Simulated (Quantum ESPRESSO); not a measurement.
**Effort and miss along a sweep of vacuum between outermost atoms (Å): the (111) slab of Tl (cut from a parent of space group no. 194; 6 atoms in the cell)**

```yaml
crystal:
  lattice:
    - [5.91279, 0.00000, 0.00000]
    - [2.95640, 5.76986, 0.00000]
    - [0.00000, 0.00000, 20.17600]
  atoms:
    - { symbol: Tl, position: [0.02139, 0.16556, 0.43791] }
    - { symbol: Tl, position: [0.91618, 0.70931, 0.39651] }
    - { symbol: Tl, position: [0.56515, 0.07804, 0.52070] }
    - { symbol: Tl, position: [0.45993, 0.62180, 0.47930] }
    - { symbol: Tl, position: [0.10890, 0.99053, 0.60349] }
    - { symbol: Tl, position: [0.00369, 0.53429, 0.56209] }
```

Computed with PBE, GBRV 1.5 ultrasoft (PBE) pseudopotentials (plane waves; Quantum ESPRESSO 7.5).

Base settings: ecutwfc = 40 Ry; ecutrho = 200 Ry; occupations = smearing; smearing = gaussian; degauss = 0.0099958 Ry; potentials = {Tl: tl_pbe_v1.2.uspp.F.UPF}; K_POINTS = automatic 3 3 1 0 0 0; conv_thr = 1e-10 Ry; mixing_beta = 0.3.

Misses are taken against the tightest run, 28.0, which need not be fully converged itself. The energy is the free energy per atom.

The count of work is k-points × plane waves × bands × iterations; it is no time, and leaves out set-up, grids and terms that scale otherwise. Core times come from one kind of shared machine and are given to one figure; runs under 30 s give none.

The starting cell comes from a database of computed structures (which also holds hypothetical and non-ambient phases and stackings), without a prior relaxation at this level. The slab is cut from that crystal, and its faces are unrelaxed. Its lattice was rescaled in the plane by a random factor within 2.5 % of one. Without a gap this mesh is coarse (it stands for a supercell whose shortest in-plane vector is 18 Å).

| vacuum between outermost atoms (Å) | energy less reference (meV/atom) | largest difference in the force on any atom (eV/Å) | count of work / reference | core time / reference (rough) |
|---|---|---|---|---|
| 3.0 | -139.62 | 0.469 | 0.20 | 0.3 |
| 4.0 | -81.71 | 0.264 | 0.24 | 0.3 |
| 5.0 | -36.08 | 0.090 | 0.25 | 0.3 |
| 6.0 | -15.10 | 0.037 | 0.30 | 0.4 |
| 8.0 | -2.23 | 0.006 | 0.36 | 0.5 |
| 10.0 | -0.29 | 0.001 | 0.39 | 0.5 |
| 12.0 | -0.28 | 0.001 | 0.44 | 0.6 |
| 15.0 | -0.22 | 0.000 | 0.60 | 0.7 |
| 16.0 | -0.27 | 0.000 | 0.59 | 0.7 |
| 18.0 | 0.04 | 0.001 | 0.69 | 0.8 |
| 22.0 | 0.02 | 0.001 | 0.81 | 0.9 |
| 28.0 | 0.00 | 0.000 | 1.0 | 1 |

Coarsest setting among those run that, with all tighter ones, holds the energy within 1 meV/atom of the reference: 10.0, off by 0.29 meV/atom; its saving against the reference is no more than about a factor of 2 in time.

The step from 4.0 to 22.0: it takes the miss in the energy from 82 to 0.02 meV/atom, for 3.4 times the count of work and roughly 3 times the time.
